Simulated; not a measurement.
# MgSe: response to strain

Consider MgSe in the rock salt structure (space group Fm-3m, No. 225; a = 5.4722 Å).

Strains are applied to the cell and any free atomic positions relax.

Calculations: r2SCAN, PAW, 500 eV (scalar-relativistic without spin-orbit coupling).

```json
[
 {"isotropic strain (%)": "-1.91", "pressure (GPa)": "4.3"},
 {"isotropic strain (%)": "-1.46", "pressure (GPa)": "?"},
 {"isotropic strain (%)": "0", "pressure (GPa)": "0.0"},
 {"isotropic strain (%)": "1.44", "pressure (GPa)": "-2.6"},
 {"isotropic strain (%)": "5.13", "pressure (GPa)": "-7.3"}
]
```

**Question.** Fit P = P₀ − Bδ + Cδ² with δ = (1 + ε)³ − 1 to the rows shown and predict the withheld row.

**Answer.** Least squares on the printed values gives P₀ = 0.1 GPa, B = 67.5 GPa, C = 137 GPa (largest residual 0.1 GPa); this predicts 3.2 GPa, and the run gives 3.2 GPa, in agreement.

No phonon test of stability was made.
